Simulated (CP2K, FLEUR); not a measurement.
A CP2K input for a self-consistent single point of CsI (P1, 2 atoms in the cell) (DFT PBE, GPW, DZVP-MOLOPT-SR-GTH basis, GTH-PBE potentials (GTH_POTENTIALS)):

```
&GLOBAL
  PROJECT calc
  RUN_TYPE ENERGY_FORCE
  PRINT_LEVEL LOW
&END GLOBAL
&FORCE_EVAL
  METHOD Quickstep
  STRESS_TENSOR ANALYTICAL
  &DFT
    BASIS_SET_FILE_NAME BASIS_MOLOPT
    POTENTIAL_FILE_NAME GTH_POTENTIALS
    &QS
      METHOD GPW
      EPS_DEFAULT 1E-10
    &END QS
    &MGRID
      CUTOFF 500
      REL_CUTOFF 50
      NGRIDS 5
    &END MGRID
    &SCF
      SCF_GUESS ATOMIC
      EPS_SCF 1E-6
      MAX_SCF 100
      ADDED_MOS 4
      &DIAGONALIZATION
        ALGORITHM STANDARD
      &END DIAGONALIZATION
      &MIXING
        METHOD BROYDEN_MIXING
        ALPHA 0.3
        NBUFFER 8
        BETA 1
      &END MIXING
      &SMEAR ON
        METHOD FERMI_DIRAC
        ELECTRONIC_TEMPERATURE [K] 580.23
      &END SMEAR
    &END SCF
    &KPOINTS
      SCHEME MONKHORST-PACK 5 5 5
    &END KPOINTS
    &XC
      &XC_FUNCTIONAL PBE
      &END XC_FUNCTIONAL
    &END XC
    &PRINT
      &MO
        EIGENVALUES T
        OCCUPATION_NUMBERS T
        NDIGITS 8
        FILENAME mo
        &EACH
          QS_SCF 0
        &END EACH
        ADD_LAST NUMERIC
      &END MO
      &MULLIKEN OFF
      &END MULLIKEN
    &END PRINT
  &END DFT
  &SUBSYS
    &CELL
      A 4.66521000 0.00000000 0.00000000
      B 0.00000000 4.66521000 0.00000000
      C 0.00000000 0.00000000 4.66521000
      PERIODIC XYZ
    &END CELL
    &COORD
      SCALED
      Cs      -0.00216800    -0.00367300    -0.00029800
      I        0.50216800     0.50367300     0.50029800
    &END COORD
    &KIND Cs
      BASIS_SET DZVP-MOLOPT-SR-GTH
      POTENTIAL GTH-PBE-q9
    &END KIND
    &KIND I
      BASIS_SET DZVP-MOLOPT-SR-GTH
      POTENTIAL GTH-PBE-q7
    &END KIND
  &END SUBSYS
  &PRINT
    &FORCES ON
    &END FORCES
    &STRESS_TENSOR ON
    &END STRESS_TENSOR
  &END PRINT
&END FORCE_EVAL
```

**Question.** Translate this input to FLEUR.

**Answer.** One input that does it (others would too):

Input of the input generator:

```
CsI crystal
&input film=f /
8.8159692139 0.0000000000 0.0000000000
0.0000000000 8.8159692139 0.0000000000
0.0000000000 0.0000000000 8.8159692139
1.0
1.0 1.0 1.0

2
55 -0.0021680000 -0.0036730000 -0.0002980000
53 0.5021680000 0.5036730000 0.5002980000

&comp jspins=1 /
&kpt div1=5 div2=5 div3=5 /
&end /
```

```xml
<?xml version="1.0" encoding="UTF-8" standalone="no"?>
<fleurInput fleurInputVersion="0.39">
   <comment>
      CsI crystal                                                                                         
   </comment>
   <calculationSetup>
      <cutoffs Kmax="3.8" Gmax="15.2" GmaxXC="15.2" numbands="0"/>
      <scfLoop itmax="80" minDistance="0.00001" maxIterBroyd="15" imix="Anderson" alpha="0.05" precondParam="0.0" spinf="2.0"/>
      <coreElectrons ctail="T" frcor="F" kcrel="0" coretail_lmax="0"/>
      <xcFunctional name="pbe" relativisticCorrections="F"/>
      <magnetism jspins="1"/>
      <soc l_soc="F" theta="0.0" phi="0.0" spav="F"/>
      <expertModes spex="0" secvar="F"/>
      <geometryOptimization l_f="T" forcealpha="1.0" forcemix="BFGS" epsdisp="0.00001" epsforce="0.00001"/>
      <ldaU l_linMix="F" mixParam="0.05" spinf="1.0"/>
   </calculationSetup>
   <cell>
      <bzIntegration valenceElectrons="26.0" mode="hist" fermiSmearingEnergy="0.00183747">
         <kPointListSelection listName="default-1"/>
         <!-- k-points included here -->
         <xi:include xmlns:xi="http://www.w3.org/2001/XInclude" href="kpts.xml"> </xi:include>
      </bzIntegration>
      <!-- symmetry operations included here -->
      <xi:include xmlns:xi="http://www.w3.org/2001/XInclude" href="sym.xml"> </xi:include>
      <bulkLattice scale="1.0">
         <bravaisMatrix>
            <row-1>    8.8159692139000008     0.0000000000000000     0.0000000000000000</row-1>
            <row-2>    0.0000000000000000     8.8159692139000008     0.0000000000000000</row-2>
            <row-3>    0.0000000000000000     0.0000000000000000     8.8159692139000008</row-3>
         </bravaisMatrix>
      </bulkLattice>
   </cell>
   <atomSpecies>
      <species name="Cesium (Cs)" element="Cs" atomicNumber="55">
         <mtSphere radius="2.68" gridPoints="925" logIncrement="0.014"/>
         <atomicCutoffs lmax="10" lnonsphr="8"/>
         <electronConfig flipSpins="F">
            <coreConfig>(1s1/2) (2s1/2) (2p1/2) (2p3/2) (3s1/2) (3p1/2) (3p3/2) (4s1/2) (3d3/2) (3d5/2) (4p1/2) (4p3/2) (4d3/2) (4d5/2)</coreConfig>
            <valenceConfig>(5s1/2) (5p1/2) (5p3/2) (6s1/2)</valenceConfig>
            <stateOccupation state="(6s1/2)" spinUp="0.5" spinDown="0.5"/>
         </electronConfig>
         <energyParameters s="6" p="6" d="5" f="4"/>
         <lo type="SCLO" l="0" n="5" eDeriv="0"/>
         <lo type="SCLO" l="1" n="5" eDeriv="0"/>
      </species>
      <species name="Iodine (I)" element="I" atomicNumber="53">
         <mtSphere radius="2.68" gridPoints="925" logIncrement="0.014"/>
         <atomicCutoffs lmax="10" lnonsphr="8"/>
         <electronConfig flipSpins="F">
            <coreConfig>(1s1/2) (2s1/2) (2p1/2) (2p3/2) (3s1/2) (3p1/2) (3p3/2) (4s1/2) (3d3/2) (3d5/2) (4p1/2) (4p3/2)</coreConfig>
            <valenceConfig>(5s1/2) (4d3/2) (4d5/2) (5p1/2) (5p3/2)</valenceConfig>
            <stateOccupation state="(5p1/2)" spinUp="0.8333333333333" spinDown="0.8333333333333"/>
            <stateOccupation state="(5p3/2)" spinUp="1.6666666666667" spinDown="1.6666666666667"/>
         </electronConfig>
         <energyParameters s="5" p="5" d="5" f="4"/>
         <lo type="SCLO" l="2" n="4" eDeriv="0"/>
      </species>
   </atomSpecies>
   <atomGroups>
      <atomGroup species="Cesium (Cs)">
         <relPos label="                   1">-.0021680000 -.0036730000 -.0002980000</relPos>
         <force calculate="T" relaxXYZ="TTT"/>
      </atomGroup>
      <atomGroup species="Iodine (I)">
         <relPos label="                   2">-.4978320000 -.4963270000 -.4997020000</relPos>
         <force calculate="T" relaxXYZ="TTT"/>
      </atomGroup>
   </atomGroups>
   <output dos="F" band="F" slice="F">
      <checks vchk="F" cdinf="F"/>
      <bandDOS minEnergy="-.5*Htr" maxEnergy="0.5*Htr" sigma="0.015" storeEVData="T"/>
      <vacuumDOS vacdos="F" integ="F" star="F" nstars="0" locx1="0.0" locy1="0.0" locx2="0.0" locy2="0.0" nstm="0" tworkf="0.0"/>
      <unfoldingBand unfoldBand="F" supercellX="1" supercellY="1" supercellZ="1"/>
      <plotting iplot="0" polar="F">
         <plot TwoD="T" vec1="  1.0  0.0  0.0" vec2="  0.0  1.0  0.0" vec3="  0.0  0.0  1.0" zero="  0.0  0.0  0.0" file="plot"/>
      </plotting>
      <chargeDensitySlicing numkpt="0" minEigenval="0.0" maxEigenval="0.0" nnne="0" pallst="F"/>
      <specialOutput eonly="F"/>
      <magneticCircularDichroism mcd="F" energyLo="-10.0" energyUp="0.0"/>
   </output>
  <!-- We include the file relax.xml here to enable relaxations (see documentation) -->
  <xi:include xmlns:xi="http://www.w3.org/2001/XInclude" href="relax.xml"> <xi:fallback/> </xi:include>
</fleurInput>
```

Basis settings and potentials, where a program has them, do not carry over. This input uses DFT, PBE, all-electron FLAPW (FLEUR), scalar-relativistic valence.

The starting cell comes from a database of computed structures (which also holds hypothetical and non-ambient phases and stackings), without a prior relaxation at this level. Its atoms were displaced at random from the sites of space group no. 221.
